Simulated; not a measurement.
Sn vacancy (V_Sn) in litharge SnO (start: the Sn site; 72-site cell, 2×2×2 shifted sampling), charge 0. Level of theory: PBE-D3(BJ), PAW (plane waves to 420 eV).

```yaml
total_energy_of_the_defect_cell: -231291.2709 eV
total_energy_of_the_perfect_cell: -237317.5727 eV
"μ(Sn) in beta tin, atoms added −1": -6024.5511 eV
"Δμ(Sn), Sn-rich": 0.000 eV
```

Task: Work out the formation energy.

Result: E_f = E(defect) − E(perfect) − Σ n μ = 6026.302 − (6024.551) = 1.75 eV.
